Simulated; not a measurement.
Pt vacancy (V_Pt) in fcc Pt (start: the Pt site; 32-site cell, 6×6×6 shifted sampling), host crystal and elements as references (Δμ(Pt) = 0.00 eV; only phases computed here count, gases as isolated molecules at 0 K). The numbers are results of PBE, PAW (plane waves to 420 eV), not measurements. In charge state 0 (not spin-polarised) the formation energy is 0.79 eV. The crystal has 6.39 × 10^22 Pt sites per cm³. Reference phases: fcc Pt. The relaxation kept the symmetry of the site.

### Question
Estimate the equilibrium concentration at 900 K in the dilute limit, leaving out vibrational entropy and degeneracy.

### Answer
kT = 0.0776 eV; c = N exp(−E_f / kT) = 6.39 × 10^22 × exp(−10.2) ≈ 2 × 10^18 cm^-3. An error of 0.2 eV in E_f moves this by a factor of 13.
